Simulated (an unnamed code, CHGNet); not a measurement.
For SrO2 (I4/mmm, No. 139; structure not from a measured cell), the machine-learned potential CHGNet-r²SCAN (trained on r²SCAN data) gives:

```
Item                             Result
------------------------------  -------
equilibrium lattice constant a  3.557 Å
c axis length                   6.624 Å
```

**Question.** What does r²SCAN (plane waves, PAW; the unnamed code) give for the same quantities?

**Answer.** 
- lattice constant a: 3.538 Å (decreases by 0.5 %)
- lattice parameter c: 6.673 Å (rises by 0.7 %)

Changes are worked out from the printed values.

Unless a cell is named, each level is at its own relaxed cell (CHGNet-r²SCAN 13.97, r²SCAN 13.92 Å³/atom).

Caveats: the relaxation could not lower the start's symmetry, so the cell can be a saddle point above a distorted one (CHGNet-r²SCAN, r²SCAN). The unnamed code's density-functional and Hartree–Fock values are scalar-relativistic unless marked +SOC, with PAW data made under PBE.
